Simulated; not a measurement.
MoSi2 under a change: pressure −2 GPa

The reference is MoSi$_{2}$ (space group I4/mmm, No. 139; a = 3.202 Å, c = 7.819 Å).

It is then changed as follows: a negative pressure, −2 GPa.

The values are results of r2SCAN (plane waves to 500 eV, PAW, no SOC), earlier PAW set, not measurements. Settings: 14×14×14 k-points, 0.05 eV Fermi–Dirac smearing.

The volume per atom increases by 0.13 Å³, from 13.36 Å³ to 13.49 Å³ and the density shrinks by 0.06 g/cm³, from 6.30 g/cm³ to 6.24 g/cm³. The lattice parameter a increases by 0.011 Å, from 3.202 Å to 3.213 Å and the c/a ratio is nearly the same (2.442 → 2.440). The shortest interatomic distance grows by 0.004 Å (2.576 Å → 2.580 Å) and the enthalpy H = E + PV relative to the base's energy comes out as -0.17 eV/atom. The band gap remains zero.

Final structure:

```
MoSi2
1.0
   -1.60649     1.60649     3.92004
    1.60649    -1.60649     3.92004
    1.60649     1.60649    -3.92004
Mo Si
1 2
Direct
  0.00000   0.00000   0.00000
  0.33545   0.33545   0.00000
  0.66455   0.66455   0.00000
```

Load acts through the strain it causes; cell and atoms are relaxed under it. No phonon test of stability was made. All final runs are without spin polarisation.

The program is an electronic-structure code.
